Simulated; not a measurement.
Take ZrO₂ (space group P4_2/nmc, No. 137) as the base.

ZrO$_{2}$ is taken in the tetragonal space group P4₂/nmc, origin choice 1 (No. 137), Pearson symbol tP6. Conventional cell: a = b = 3.601 Å, c = 5.230 Å, α = β = γ = 90.00°. Zr on 2a is coordinated by 4 O at 2.073 Å and 4 O at 2.401 Å. O on 4d has 2 Zr at 2.073 Å and 2 Zr at 2.401 Å (tetrahedral). (Neighbours: up to the widest gap in distance over summed covalent radii, below 1.35, at either atom; cation-cation and far metal-metal contacts left out.)

Computed with r2SCAN, no spin-orbit coupling, earlier PAW set.

One change was made to it. Results:

The band gap goes from 4.60 eV to zero; the shortest interatomic distance shrinks by 0.130 Å (Zr–O, 2.073 Å → O–O, 1.943 Å); the density decreases by 1.44 g/cm³ (6.03 g/cm³ → 4.59 g/cm³).

Question: Name the change that was made.
(A) Zr → Sr
(B) Zr → Zn
(C) Zr → Hf

Answer: A, Zr → Sr. For comparison, the density in the other runs: Zr → Zn gives 5.62 g/cm³; Zr → Hf gives 10.50 g/cm³.

Other magnetic orders, which the real material may have, were not ruled out. With Hf present, leaving out spin-orbit coupling can change the band edges. Whether these cells are dynamically stable was not tested. Spin-polarised in the final run: ZnO2; the other runs are not. SrO2 (to I4/mmm) and ZnO2 (to I4/mmm) changed shape or symmetry markedly on relaxing and have left the parent's structure type: their O atoms sit in evenly spaced chains, which symmetry keeps from pairing up. Real SrO2 is an insulating peroxide with paired O atoms, so the zero gap and the O–O distance belong to this hypothetical cell, not to the real compound. This is not the structure that ZrO2 has at room temperature and ambient pressure. This is not the structure that HfO2 has at room temperature and ambient pressure.
